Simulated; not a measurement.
The reference is GaSb in the zinc blende structure (space group F-43m, No. 216; a = 6.1115 Å). Axes: x, y, z lie along the cube axes.

Level of theory: PBEsol, PAW, 420 eV (no spin-orbit coupling).

Before the change:

- Volume per atom: 28.53 Å³

The change: biaxial strain −0.50 %, plane normal [001], relaxed out of plane (Cartesian); in-plane vectors clamped, the third vector and the atoms free.

Task: How does this affect the valley order?

Result: The valley order (the lowest conduction-band minima on the path, energy above the VBM, named in the base's zone) is Γ 0.02 eV; L along [111] 0.35 eV; a point along [010], about 0.9 Å⁻¹ from Γ 0.75 eV; a point along [001], about 0.9 Å⁻¹ from Γ 0.83 eV.

Task: Estimate the effect on the volume per atom.

Result: The volume per atom shrinks by 0.16 Å³, from 28.53 Å³ to 28.37 Å³.

Task: Predict the new energy relative to the base.

Result: The energy goes up by 0.4 meV/atom.

Spin-orbit coupling, missing from the scalar runs, can matter with Sb. Whether these cells are dynamically stable was not tested. All final runs are without spin polarisation.
